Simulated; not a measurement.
# Sb, thickness series

The reference is Sb in the A7 type structure (space group R-3m, No. 166; a = 4.321 Å, c = 11.040 Å (hexagonal axes)).

Free-standing slabs (2 atom(s) a layer) cut normal to the hexagonal a axis, so across the A7 bilayers and not between them, with 15 Å of vacuum; in-plane cell relaxed. The in-plane a starts as the edge of the bulk's rhombohedral cell. All the slabs relax out of the A7 arrangement into hypothetical orthorhombic ones; the single layer becomes a flat, nearly square net.

Method: PBE-D3(BJ)/PAW, scalar-relativistic without spin-orbit coupling.

Notes on the quantities. excess energy per area of both faces: slab less bulk energy over the cell's area; uncertain by up to 0.05 J/m². As the slabs rearrange throughout, it isn't twice a surface energy of A7 Sb.

| change | excess energy per area of both faces | in-plane lattice parameter a | thickness between the outermost nuclei |
|---|---|---|---|
| base | – | 4.446 Å | – |
| 1 layer | 1.53 J/m² | 2.946 Å | – |
| 2 layers | 0.83 J/m² | 4.036 Å | 1.99 Å |
| 3 layers | 1.40 J/m² | [?] | 4.38 Å |
| 4 layers | 1.06 J/m² | [?] | 6.60 Å |

**Question.** What belongs in the blanks?

**Answer.** 
- 3 layers, in-plane lattice parameter a: 4.083 Å
- 4 layers, in-plane lattice parameter a: 4.150 Å

The excess energy carries the mismatch between the slab's and the bulk's meshes. Stability against distortions was not tested.
